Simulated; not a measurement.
Band offsets of GaAs less AlP at a (001) junction, both in the zinc blende type on the lattice of GaAs, left-anion interfaces, from a 6/6 superlattice relaxed at PBE. Every level ran on that geometry; hybrids on coarser meshes.

Values marked by level come from PBE (plane waves to 420 eV, PAW); HSE06 (plane waves to 420 eV, PAW); HSE06 with spin-orbit coupling (plane waves to 420 eV, PAW). Geometries and values that name no level are of the first. Values not marked SOC have no spin–orbit coupling; PBE gaps are too small against experiment. Its k-point mesh 8×8×1, Fermi–Dirac width 0.01 eV. HSE06 ran on meshes of its own (5×5×4, 4×4×1, 4×4×3); its edges and gaps are taken over the mesh and over extra points off it, mostly where PBE has its edges.

```tsv
level	valence offset (eV)	conduction offset (eV)	alignment
PBE	+0.55	-0.50	–
HSE06 edges, PBE line-up	(withheld)	(withheld)	–
HSE06	(withheld)	(withheld)	–
HSE06+SOC	(withheld)	(withheld)	–
```

Problem. What belongs in the gaps?

Solution. 
- HSE06 edges, PBE line-up, valence offset (eV): +0.62
- HSE06 edges, PBE line-up, conduction offset (eV): -0.25
- HSE06, valence offset (eV): +0.67
- HSE06, conduction offset (eV): -0.20
- HSE06+SOC, valence offset (eV): +0.78
- HSE06+SOC, conduction offset (eV): -0.19

Against the last row, PBE's valence offset differs by -0.23 eV and its conduction offset by -0.31 eV (PBE less that row).
